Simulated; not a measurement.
Unnamed-code run on Ge2Sb2Te5 (P-3m1, 9 atoms in the cell): self-consistent single point

Level of theory: PBE, PAW files (plane waves; the unnamed code).

The input file:

Unnamed-code input:
```yaml
crystal:
  lattice:
    - [4.275492, 0.000000, 0.000000]
    - [-2.137746, 3.702685, 0.000000]
    - [0.000000, 0.000000, 18.044108]
  atoms:
    - { symbol: Ge, position: [0.000000, 0.000000, 0.332250] }
    - { symbol: Ge, position: [0.000000, 0.000000, 0.667750] }
    - { symbol: Sb, position: [0.333333, 0.666667, 0.112660] }
    - { symbol: Sb, position: [0.666667, 0.333333, 0.887340] }
    - { symbol: Te, position: [0.000000, 0.000000, 0.000000] }
    - { symbol: Te, position: [0.333333, 0.666667, 0.790110] }
    - { symbol: Te, position: [0.666667, 0.333333, 0.209890] }
    - { symbol: Te, position: [0.333333, 0.666667, 0.411040] }
    - { symbol: Te, position: [0.666667, 0.333333, 0.588960] }
kpoints:
  mp_grid: { grid: [6, 6, 2] }
hamiltonian:
  xc: pbe
  pseudopotentials: { paw: { folder: ./paw }, kind: paw }
scf:
  occupations: { method: gaussian, width: 0.136 eV }
output:
  forces: true
  eigenvalues: true
  stress: true
```

Log, with long lists cut:

```
WARN the atoms were moved onto the symmetric positions of the space group found under crystal.symmetry.tolerance 1.0e-5 (fractional …
WARN basis.ecutwfc = 420 eV, the default
WARN dft: RAYON_NUM_THREADS=1 ignored (pool sized by the plan → 1); use --threads N
Pseudopotentials: kind: paw
Pseudopotential: Ge, paw, valence charge 14
Pseudopotential: Sb, paw, valence charge 15
Pseudopotential: Te, paw, valence charge 16
Crystal: 9 atoms, lattice volume = 285.653 Å³
Basis set: ecut = 420 eV, 5575 PW (Γ), exchange–correlation on 60×60×250 points (8 copies of the dense FFT grid, shifted against one another)
Bands: 83, of which v1, the nominal top of the filled ones, is band 69 counted from 1 (68 counted from 0)
Symmetry: 12 space group operations
Space group: P-3m1 (ITA 164), of the structure as read, at distance tolerance 6.6e-5 Å
k-points: 14 of 72
Initial density: superposition of atomic densities (chi_scale 0.1, normalization cell, long waves kept (reshape's long-wave potential 0.07 eV rms))
Initial wavefunctions: pseudopotential atomic-orbital guess
Eigensolver: davidson
Functional: x = pbe(κ = 0.804, μ = 0.2195149727645171), c = pbe(β = 0.06672455060314922)
SCF iter   1: F=—  HF=-56460.555596 eV  |F-HF|=—  |Δ(HF+E_count)|=         —  Δρ=1.58e-2  dr2=4.39e0  ethr=3.10e-3  ⟨swp⟩=8.0  Hψ=4738  notcnv=0
all-band conjugate gradients solve this SCF's bands
preconditioner: auto → Resta (q_TF=auto, 2.417 Å⁻¹)
SCF iter   2: F=—  HF=-56460.572776 eV  |F-HF|=—  |Δ(HF+E_count)|=   1.72e-2  Δρ=1.20e-2  dr2=7.06e0  ethr=3.10e-3  ⟨swp⟩=2.9  Hψ=1527  notcnv=0  defer=90
preconditioner: auto → LDOS
SCF iter   3: F=—  HF=-56460.242543 eV  |F-HF|=—  |Δ(HF+E_count)|=   3.30e-1  Δρ=5.58e-3  dr2=1.01e-1  ethr=3.10e-3  ⟨swp⟩=2.9  Hψ=1506  notcnv=0  defer=73
SCF iter   4: F=—  HF=-56460.250294 eV  |F-HF|=—  |Δ(HF+E_count)|=   7.75e-3  Δρ=2.24e-3  dr2=4.61e-2  ethr=7.30e-5  ⟨swp⟩=2.0  Hψ=1741  notcnv=0  defer=73
SCF iter   5: F=—  HF=-56460.247500 eV  |F-HF|=—  |Δ(HF+E_count)|=   2.79e-3  Δρ=8.15e-4  dr2=2.14e-2  ethr=3.34e-5  ⟨swp⟩=2.0  Hψ=1280  notcnv=0  defer=73
SCF iter   6: F=—  HF=-56460.245951 eV  |F-HF|=—  |Δ(HF+E_count)|=   1.55e-3  Δρ=2.59e-4  dr2=2.74e-4  ethr=1.55e-5  ⟨swp⟩=2.0  Hψ=1216  notcnv=0  defer=73
SCF iter   7: F=—  HF=-56460.245998 eV  |F-HF|=—  |Δ(HF+E_count)|=   4.76e-5  Δρ=7.54e-5  dr2=3.97e-5  ethr=1.98e-7  ⟨swp⟩=2.0  Hψ=1349  notcnv=0  defer=73
SCF iter   8: F=—  HF=-56460.245769 eV  |F-HF|=—  |Δ(HF+E_count)|=   2.29e-4  Δρ=2.21e-5  dr2=1.37e-6  ethr=2.88e-8  ⟨swp⟩=2.0  Hψ=1424  notcnv=0  defer=73
SCF iter   9: F=—  HF=-56460.245770 eV  |F-HF|=—  |Δ(HF+E_count)|=   5.12e-7  Δρ=6.78e-6  dr2=3.05e-7  ethr=9.91e-10  ⟨swp⟩=2.0  Hψ=1574  notcnv=0  defer=73
SCF iter  10: F=-56460.245770 eV  HF=-56460.245770 eV  |F-HF|=2.79e-9  |Δ(HF+E_count)|=   9.01e-8  Δρ=1.88e-6  dr2=9.59e-9  ethr=7.25e-11  ⟨swp⟩=13.8  Hψ=6024  notcnv=0
SCF 1 converged in 10 iterations: F = -56460.245770 eV  dr2 = 9.59e-9
SCF converged after 10 iterations
Free energy (F): -56460.245770 eV
Harris-Foulkes:  -56460.245770 eV  (|F-HF|=2.79e-9)
Internal energy: -56460.233510 eV  (E = F + TS)
E sigma→0 (E₀):  -56460.239640 eV
Entropy (-TS):   -0.012261 eV (-1.362 meV/atom)
Fermi energy:    8.731353 eV
--- Per-component energies (eV) ---
  E_band       = -2015.019058
  E_kinetic    = 1360.529842
  E_local      = -16389.398555  (includes V_loc(G=0)·N_el)
  E_nonlocal   = 1529.077766
  E_hartree    = 7772.500725
  E_xc         = -952.300042
  E_vxc        = -818.734187  (∫ρ·V_xc dr)
  E_paw        = -36449.857084  (= ΣΔE_a)
  E_vpaw       = -3241.495154  (= ΣTr[D̂ρ^β])
  E_aug_tail   = 0.000753  (compensation charges beyond the density's cutoff)
  E_ewald      = -13330.786915
  E_smearing   = -0.012261  (= −TS)
  E_closure    = 0.000000  (closes the sum)
  Σ components = -56460.245770   (vs F -56460.245770, Δ=0.00e0)
--- Forces (eV/Å), atoms counted from 1 ---
  atom   1  Ge     0.00000000     0.00000000     0.08811928
  atom   2  Ge    -0.00000000    -0.00000000    -0.08811928
  atom   3  Sb     0.00000000     0.00000000     0.06981266
  atom   4  Sb     0.00000000    -0.00000000    -0.06981266
  atom   5  Te     0.00000000    -0.00000000     0.00000000
  atom   6  Te     0.00000000     0.00000000     0.10515252
  atom   7  Te    -0.00000000    -0.00000000    -0.10515252
  atom   8  Te     0.00000000    -0.00000000    -0.07143094
  atom   9  Te     0.00000000     0.00000000     0.07143094
  max |Σ_I F_I| component: 9.25e-18 eV/Å
--- Stress (GPa, compression-positive) ---
       -0.367351       0.000000      -0.000000
        0.000000      -0.367351       0.000000
       -0.000000      -0.000000      -0.382035
  P = ⅓ Tr σ = -0.3722 GPa (-3.722 kbar)
  The stress holds the Pulay correction. Without it, at fixed plane waves, as pw.x and ABINIT print it: P = -0.3935 GPa
--- Band table (eV; the first three rows and the last of 14) ---
  k-point 0: bands = ["-28.6506", "-28.6506", "-28.6506", "-28.6506", "-28.6486", "-28.6486", "-28.6486", "-28.6486", "-28.6483", "-28.6483", "-28.4110", "-28.3985", "-28.3985", "-28.3588", "-28.3588", "-28.1399", "-28.1399", "-28.1398", "-28.1398", [...]
  k-point 1: bands = ["-28.6506", "-28.6506", "-28.6506", "-28.6506", "-28.6486", "-28.6486", "-28.6486", "-28.6486", "-28.6483", "-28.6483", "-28.4110", "-28.3985", "-28.3985", "-28.3588", "-28.3588", "-28.1399", "-28.1399", "-28.1398", "-28.1398", [...]
  k-point 2: bands = ["-28.6506", "-28.6506", "-28.6503", "-28.6503", "-28.6487", "-28.6487", "-28.6486", "-28.6486", "-28.6481", "-28.6481", "-28.4108", "-28.3986", "-28.3985", "-28.3588", "-28.3584", "-28.1399", "-28.1398", "-28.1395", "-28.1394", [...]
  k-point 13: bands = ["-28.6501", "-28.6501", "-28.6500", "-28.6500", "-28.6486", "-28.6486", "-28.6485", "-28.6485", "-28.6474", "-28.6474", "-28.4101", "-28.3988", "-28.3988", "-28.3578", "-28.3578", "-28.1392", "-28.1388", "-28.1388", [...]
```

The run converged in 10 iterations.

The starting cell comes from a database of computed structures (which also holds hypothetical and non-ambient phases and stackings), without a prior relaxation at this level. Its lattice was rescaled by a random factor within 2.5 % of one. Spin-orbit coupling is off. The unnamed code's pressure includes its estimate of the finite-basis (Pulay) stress. A gap is left out here, as mesh or smearing make it unsure.
